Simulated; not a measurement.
The parent structure is Ge in the diamond structure (space group Fd-3m, No. 227; a = 5.676 Å).

Modification: C takes the place of Ge on all its sites, then cell and atoms are relaxed.

Levels (PAW): PBEsol (420 eV, without spin-orbit coupling); HSE06+SOC (420 eV, with spin-orbit coupling).

The geometry is relaxed with PBEsol.

| Property | Result |
|---|---|
| PBEsol band gap | 4.03 eV |
| PBEsol valence-band top at Γ | 0.00, 0.00, 0.00 eV |

**Question.** What does HSE06+SOC give at this geometry for the band gap and valence-band top at Γ?

**Answer.** The band gap goes up by 1.274 eV (4.03 eV → 5.31 eV); the valence-band top at Γ (three highest Kramers pairs, from the VBM) changes from 0.00, 0.00, 0.00 eV to 0.00, 0.00, -0.01 eV. The threefold valence maximum splits by Δso ≈ 14 meV.

Single points use the geometry relaxed with PBEsol. HSE06 gaps are upper bounds (no full band path). Differences between runs with and without spin-orbit coupling are approximate. No phonon test of stability was made. A zero or small gap of Ge can be the functional's error rather than a property of the material.
